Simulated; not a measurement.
Some atoms of an NVE trajectory of KMgF3 (cubic perovskite), cell K8Mg8F24, begun in the crystal structure [in the run: it stayed crystalline; mean temperature 1297 K (target 1230 K); density 2.63 g/cm³, volume +20 % from the start crystal's; mean pressure -0.8 GPa against a target of 0]; time step 1.5 fs, velocity Verlet. Method: PBE (plane waves, PAW). On the run's last frame a denser k-mesh moved the forces by 0.002 eV/Å rms, the static pressure by -0.02 GPa and the free energy by -2 meV/atom, which is about how far such values are converged.

```
atom  mass (u)                  x y z (Å)                       v (Å/fs)                F (eV/Å)
----  --------  -------------------------  -----------------------------  ----------------------
F2      18.998   -0.70916 2.05775 1.72656  -0.000472 -0.001976 -0.006346  1.2611 -0.1233 -0.1817
F7      18.998   -0.33738 1.58405 5.90037     0.012528 0.000929 0.010535    0.3893 0.8071 0.8226
K10     39.098  -0.30794 -0.50987 4.22578   -0.001910 -0.002209 0.012459  -0.4088 0.0962 -0.6226
K15     39.098  -0.29547 3.75533 -0.54660    0.006170 0.002392 -0.003696    0.0906 0.3458 0.7048
F17     18.998   -0.34172 5.95242 5.84397   -0.013203 0.004398 -0.009733   0.1673 -0.4065 0.2363
F23     18.998   5.99736 1.56176 -0.57716    -0.014815 0.000287 0.002877   -0.6588 0.8711 0.4335
F27     18.998    3.61498 2.04877 5.76467  -0.003443 -0.000006 -0.005972   0.2427 -0.5993 0.7838
F37     18.998    4.11671 5.99130 6.04951   0.002964 -0.001622 -0.013882   -0.8005 0.1963 0.2271
```

Give their positions one step later.

x' = x + vΔt + FΔt²/(2m), with 1 eV/(Å·u) = 0.0096485 Å/fs².
| atom | x' y' z' (Å) |
|---|---|
| F2 | -0.70915 2.05472 1.71694 |
| F7 | -0.31837 1.58591 5.91664 |
| K10 | -0.31092 -0.51315 4.24430 |
| K15 | -0.28619 3.75902 -0.55194 |
| F17 | -0.36143 5.95878 5.82950 |
| F23 | 5.97476 1.56269 -0.57259 |
| F27 | 3.60995 2.04842 5.75616 |
| F37 | 4.12070 5.98898 6.02882 |
